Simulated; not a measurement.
Band structure of the (001) slab of HgTe (cut from a parent of space group no. 216; 8 atoms in the cell).

```
HgTe
1.0
    4.73975     0.00000     0.00000
   -4.73975     4.73975     0.00000
    0.00000     0.00000    23.51500
Hg Te
4 4
Cartesian
  0.00000   0.00000  10.93499
 -2.36987   2.36987   7.64501
  0.00000   0.00000  17.51501
 -2.36987   2.36987  14.22500
  0.00000   2.36987   9.29000
  2.36987   0.00000   5.99999
  0.00000   2.36987  15.86999
  2.36987   0.00000  12.58001
```

Method: PBE with spin-orbit coupling, PAW files (plane waves).

Settings: basis.ecutwfc = 420 eV; kpoints.mp_grid.grid = 5 5 1; hamiltonian.xc = pbe; hamiltonian.pseudopotentials = {kind: paw_fr}; magnetization.noncollinear = true; magnetization.spin_orbit = true; scf.occupations.method = gaussian; scf.occupations.width = 0.1 eV; kpoints.band_path.path = [[0.5, 0.0, 0.0], [0.0, 0.0, 0.0], [0.0, 0.5, 0.0], [0.5, 0.0, 0.0]]; kpoints.band_path.npoints = 10; efield.axis = 3; efield.dipole_correction = true.

The starting cell comes from a database of computed structures (which also holds hypothetical and non-ambient phases and stackings), without a prior relaxation at this level. The slab is cut from that crystal, and its faces are unrelaxed. Its lattice was rescaled in the plane by a random factor within 2.5 % of one.

Levels in eV from the Fermi level, bands 141 to 148:
```
point    141    142    143    144   145   146   147   148
-----  -----  -----  -----  -----  ----  ----  ----  ----
M      -1.03  -1.03  -0.55  -0.55  0.09  0.09  1.85  1.85
Γ      -0.31  -0.31   0.31   0.31  0.44  0.44  1.06  1.06
X      -0.65  -0.65  -0.13  -0.13  0.32  0.32  0.89  0.89
```

Bands cross the Fermi level along this path, so the cell is metallic at this level.

The net moment of the cell came out as 0.00 μB.

Keys are those of the program.
